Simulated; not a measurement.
**Re: 7 layers**

The reference is Re in the hcp (Mg type) structure (space group P6_3/mmc, No. 194; a = 2.775 Å, c = 4.483 Å). Axes: x lies along a and z along c of the hexagonal cell.

Modification: a free-standing slab of 7 layers (7 atoms, 1 a layer) is cut normal to the z axis, with 15 Å of vacuum and the in-plane cell held at bulk.

Method: PBE, no spin-orbit coupling, earlier PAW set. Settings: 19×19×1 k-points, 0.05 eV Fermi–Dirac smearing, for the changed cell.

```tsv
quantity	base	changed	shift
band gap	zero	zero	–
excess energy per area of both faces (slab less bulk energy over the cell's area: twice a surface energy) (uncertain by up to 0.2 J/m²)	–	5.4 J/m²	–
change of the spacing d12 from its bulk value of 2.242 Å	–	-5.6 %	–
change of the spacing d23 from its bulk value of 2.242 Å	–	+2.7 %	–
```

Slab and bulk use different k-meshes, which limits the precision of the excess energy. Stability against distortions was not tested. The final runs are not spin-polarised.
